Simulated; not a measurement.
## fcc Ni, ferromagnetic (1 1 1) on alpha Ga2O3 (0 0 1) (film strained to the substrate, started from cuts of the bulks and a machine-learned relaxation; slabs Ga12O18 and Ni20, both on their formulas; started ferromagnetic)

A periodic stack without vacuum, fcc Ni, ferromagnetic (1 1 1) on alpha Ga2O3 (0 0 1) (film strained to the substrate, started from cuts of the bulks and a machine-learned relaxation; slabs Ga12O18 and Ni20, both on their formulas; started ferromagnetic): substrate slab Ga12O18, film Ni20, surface cells [[1, 0], [0, 1]] and [[0, -2], [2, 0]], film strained by +1.6 and +1.6 %, outermost planes Ga/Ga and Ni/Ni as cut.

The start was prepared with a machine-learned potential, and the result is one local minimum, with the in-plane cell held and forces under 0.04 eV/Å; the film can end far from its bulk form.

Calculation: PBE (plane waves to 420 eV, PAW). Scalar-relativistic, without spin–orbit coupling; PBE gaps are too small against experiment. Its k-point mesh 6×6×1, Fermi–Dirac width 0.05 eV.

interface area: 22.2 Å²
period: 24.28 Å
heights between the nearest atoms of the two slabs at the two interfaces: 1.85 and 1.85 Å
Ga–Ni contacts across the interfaces within 1.22 times the sum of covalent radii: 2, mean 2.25 Å

```
CELL_PARAMETERS angstrom
      5.05768    -0.00028    -0.03869
     -2.52906     4.37993    -0.04132
     -1.03603    -0.35133    24.29328
ATOMIC_POSITIONS crystal
  Ga 0.95804 0.95387 0.21698
  Ga 0.59226 0.27144 0.11556
  Ga 0.28322 0.61667 0.19159
  Ga 0.64652 0.29790 0.28418
  O  0.63139 0.94657 0.15687
  O  0.24890 0.25244 0.15683
  O  0.60604 0.62742 0.25101
  O  0.30111 0.92821 0.25093
  O  0.00039 0.32253 0.25097
  O  0.93628 0.63474 0.15687
  Ga 0.68497 0.31692 0.40335
  Ga 0.32185 0.63550 0.31076
  Ga 0.01018 0.97959 0.37795
  Ga 0.37578 0.66204 0.47939
  O  0.36251 0.30626 0.34422
  O  0.96830 0.61107 0.34426
  O  0.33747 0.98721 0.43837
  O  0.03154 0.29864 0.43833
  O  0.71939 0.68110 0.43835
  O  0.66717 0.00530 0.34422
  Ga 0.23568 0.59366 0.04410
  Ga 0.04694 0.99756 0.49309
  Ga 0.73227 0.34005 0.55061
  Ga 0.92096 0.93596 0.10186
  O  0.09348 0.69184 0.53247
  O  0.71407 0.96965 0.53272
  O  0.87485 0.24222 0.06268
  O  0.59663 0.58407 0.06219
  O  0.25424 0.96332 0.06267
  O  0.37096 0.34943 0.53283
  Ni 0.75882 0.86919 0.62669
  Ni 0.24755 0.83972 0.62740
  Ni 0.76686 0.35851 0.64333
  Ni 0.27659 0.35720 0.62662
  Ni 0.13341 0.53960 0.71592
  Ni 0.61946 0.54695 0.71509
  Ni 0.11891 0.03575 0.71010
  Ni 0.61332 0.02379 0.71525
  Ni 0.47759 0.21582 0.79480
  Ni 0.97938 0.21335 0.79723
  Ni 0.48391 0.71692 0.79966
  Ni 0.98207 0.71923 0.79722
  Ni 0.84254 0.89670 0.88425
  Ni 0.34814 0.90869 0.87913
  Ni 0.82852 0.39319 0.87862
  Ni 0.34241 0.38628 0.87939
  Ni 0.19554 0.57484 0.95130
  Ni 0.68711 0.57640 0.96800
  Ni 0.20450 0.06518 0.96721
  Ni 0.71506 0.09285 0.96691
```
Starting moments (μB, in the order of the record's atoms Ga Ga Ga Ga O O O O O O Ga Ga Ga Ga O O O O O O Ga Ga Ga Ga O O O O O O Ni Ni Ni Ni Ni Ni Ni Ni Ni Ni Ni Ni Ni Ni Ni Ni Ni Ni Ni Ni): 0.0 0.0 0.0 0.0 0.0 0.0 0.0 0.0 0.0 0.0 0.0 0.0 0.0 0.0 0.0 0.0 0.0 0.0 0.0 0.0 0.0 0.0 0.0 0.0 0.0 0.0 0.0 0.0 0.0 0.0 0.7 0.7 0.7 0.7 0.7 0.7 0.7 0.7 0.7 0.7 0.7 0.7 0.7 0.7 0.7 0.7 0.7 0.7 0.7 0.7.
